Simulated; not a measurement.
Results of HSE06 (plane waves, PAW) for L1₀ (CuAu-type) TiAl.

Run with plane-wave cutoff 520 eV, 12×12×8 k mesh (along the axes of the cell as run), Fermi–Dirac smearing of the program's default width, no spin polarisation, scalar-relativistic PAW data made under PBE.

Computed at the level's own relaxed cell.

Hill averages of the elastic tensor: K = 122.1 GPa, G = 84.5 GPa. Volume 16.025 Å³/atom, mean atomic mass 37.424 u.

### Question
Work out the density, the sound velocities of a polycrystal and the elastic Debye temperature at this level.

### Answer
ρ = 1.66054 × 37.424/16.025 = 3.878 g/cm³. v_l = √[(K + 4G/3)/ρ] = 7.781 km/s and v_t = √(G/ρ) = 4.668 km/s. The mean follows from 3/v_m³ = 1/v_l³ + 2/v_t³: v_m = 5.164 km/s. Θ_D = (ħ/k_B) v_m (6π²/V)^(1/3) = 76.38 K Å s/km × 5.164 × 1.5460 Å⁻¹ = 610 K, counting all atoms of the cell.

Note: hybrids on metals are sensitive to the k mesh.

The program is a code for electronic structure.
